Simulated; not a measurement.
A periodic model of amorphous Nb18O40: The frame is taken from the quench, at a set temperature of 300 K (mean kinetic temperature of the stretch 339 K), run with the CHGNet potential and a short-range wall. O atoms were pushed apart under 1.9 Å during the dynamics, to hinder bonds among them. The volume is set by the preparation, not predicted. It is a model cell: composition and starting density were chosen by hand, and all elements were melted together. Formal charges leave 10 electrons over. Levels lie close to the Fermi energy in this frame, and no moments were tried. The stretch lasted under a few ps.

```xyz
58
Lattice="9.4693 0.0000 0.0000 0.0000 9.4693 0.0000 0.0000 0.0000 9.4693" Properties=species:S:1:pos:R:3 pbc="T T T"
Nb     9.3525     8.6664     0.6792
Nb     0.0223     1.7648     5.3533
Nb     9.1051     2.3785     1.6372
Nb     1.7998     4.3550     0.5601
Nb     8.9258     5.7576     8.1667
Nb     7.9215     5.4046     5.2224
Nb     1.5963     7.6733     5.2136
Nb     3.3295     1.6023     0.8305
Nb     3.9452     4.8266     5.9599
Nb     6.1451     1.3136     2.0022
Nb     8.0074     8.6341     3.3721
Nb     3.3652     7.6580     1.8398
Nb     6.1043     9.3188     5.7415
Nb     5.8322     3.7056     9.4111
Nb     5.5861     6.7516     8.4240
Nb     5.3037     4.7712     3.1308
Nb     2.7501     1.4332     6.5002
Nb     7.9623     5.6306     1.3175
O      7.1269     7.1341     9.4499
O      2.3550     6.2223     1.2023
O      4.0643     0.2089     2.0662
O      8.7035     1.3116     3.2361
O      4.6375     6.6712     2.6822
O      7.5677     0.8588     6.0807
O      7.7852     4.2900     8.9551
O      1.2155     4.4936     8.2992
O      7.0315     7.6380     4.6541
O      7.3433     9.3500     1.4034
O      2.2790     8.9717     6.3275
O      4.5226     0.9253     5.9011
O      3.7381     3.5333     0.5549
O      1.6326     2.4926     1.4702
O      8.9366     7.2332     2.2565
O      6.1118     0.1915     3.7239
O      9.3915     8.9129     4.7576
O      4.3545     7.7812     9.4357
O      2.9392     1.1745     8.5225
O      8.6243     3.5972     5.2425
O      5.8032     5.0002     5.0813
O      5.0447     4.8412     7.8851
O      7.1396     3.0372     1.5996
O      7.3456     6.1429     6.9958
O      2.9125     6.4542     5.9965
O      1.6272     9.0673     1.0860
O      5.2212     2.8724     3.0346
O      5.4179     1.7390     0.0534
O      5.9005     5.1849     1.1355
O      0.6987     1.7935     7.0722
O      3.4566     4.4756     4.2199
O      2.3225     7.7871     3.5125
O      1.7107     1.6558     4.5717
O      9.1135     1.1575     0.1623
O      0.2440     6.2188     5.4274
O      7.4730     5.3082     3.2968
O      5.4264     7.9765     7.0583
O      3.2473     3.3385     6.7112
O      0.0709     4.4206     1.5254
O      0.1045     7.6136     8.4202
```

The numbers are results of PBE, scalar-relativistic without spin-orbit coupling (plane waves to 420 eV, PAW), not measurements. Sampling: the zone centre alone; Fermi-Dirac width 0.02 eV; no spin polarisation. One k-point is coarse where levels lie close to the Fermi energy, as here: forces can move by some tenths of an eV/Å on a denser mesh.

Problem. What static pressure (without the ions' kinetic part) does the frame have on this sampling and cutoff?

Solution. -4.43 GPa

Problem. Give the forces on the atoms.

Solution. 
| atom | Fx | Fy | Fz |
|---|---|---|---|
| Nb1 | 0.31 | 0.69 | -1.34 |
| Nb2 | -1.43 | -0.30 | 0.21 |
| Nb3 | -0.86 | -1.55 | -0.49 |
| Nb4 | 1.39 | 1.36 | -0.09 |
| Nb5 | 0.64 | 0.84 | -0.78 |
| Nb6 | 0.67 | 0.54 | 0.43 |
| Nb7 | -0.70 | -0.58 | -0.62 |
| Nb8 | -0.02 | -0.91 | -0.93 |
| Nb9 | 0.15 | 1.94 | -1.23 |
| Nb10 | -1.95 | -0.08 | 0.98 |
| Nb11 | 0.11 | 2.26 | 0.66 |
| Nb12 | -0.13 | 1.13 | -0.94 |
| Nb13 | -0.21 | 0.07 | -1.91 |
| Nb14 | -0.07 | -2.48 | -0.87 |
| Nb15 | -0.46 | 2.07 | 0.47 |
| Nb16 | -0.49 | -0.69 | 2.11 |
| Nb17 | -0.47 | -0.90 | 1.05 |
| Nb18 | -0.30 | 0.40 | -0.06 |
| O19 | 0.67 | -1.25 | 0.09 |
| O20 | -0.44 | -1.78 | -0.83 |
| O21 | 0.03 | 0.48 | -1.36 |
| O22 | -0.27 | 0.90 | -0.52 |
| O23 | 0.69 | -0.83 | 0.63 |
| O24 | -0.17 | 0.15 | 0.33 |
| O25 | -0.13 | 1.33 | 0.10 |
| O26 | -1.21 | 1.10 | 0.42 |
| O27 | -0.17 | -1.22 | 0.89 |
| O28 | 0.73 | -0.97 | 0.75 |
| O29 | -0.23 | 0.71 | 0.07 |
| O30 | 0.37 | 0.01 | 0.42 |
| O31 | -0.17 | 0.91 | 0.06 |
| O32 | 0.57 | 0.04 | 0.26 |
| O33 | -0.43 | -0.17 | -1.37 |
| O34 | 1.09 | 0.33 | 0.15 |
| O35 | 0.71 | -0.01 | -0.18 |
| O36 | 0.14 | -1.72 | 0.50 |
| O37 | 0.64 | 0.24 | -0.54 |
| O38 | 0.04 | -0.39 | 0.25 |
| O39 | -0.54 | -0.25 | 0.27 |
| O40 | 0.26 | 0.97 | 0.71 |
| O41 | 1.21 | -1.10 | -0.46 |
| O42 | 0.67 | -0.92 | -0.29 |
| O43 | 0.66 | -1.16 | 0.59 |
| O44 | -0.43 | -0.30 | 0.11 |
| O45 | -0.03 | 0.69 | -0.25 |
| O46 | 0.75 | 0.53 | 0.65 |
| O47 | -0.19 | 0.95 | 0.67 |
| O48 | 0.21 | -0.18 | -1.85 |
| O49 | 1.19 | 0.28 | -1.04 |
| O50 | -0.24 | 0.21 | 0.75 |
| O51 | 0.08 | 0.46 | 1.76 |
| O52 | 0.12 | 0.23 | 1.18 |
| O53 | -0.55 | 0.52 | -0.14 |
| O54 | -0.69 | 0.02 | -0.82 |
| O55 | 0.79 | 0.37 | -0.73 |
| O56 | -0.79 | -1.26 | 0.17 |
| O57 | -0.64 | -0.52 | 0.95 |
| O58 | -0.50 | -1.18 | 0.98 |
(forces in eV/Å)
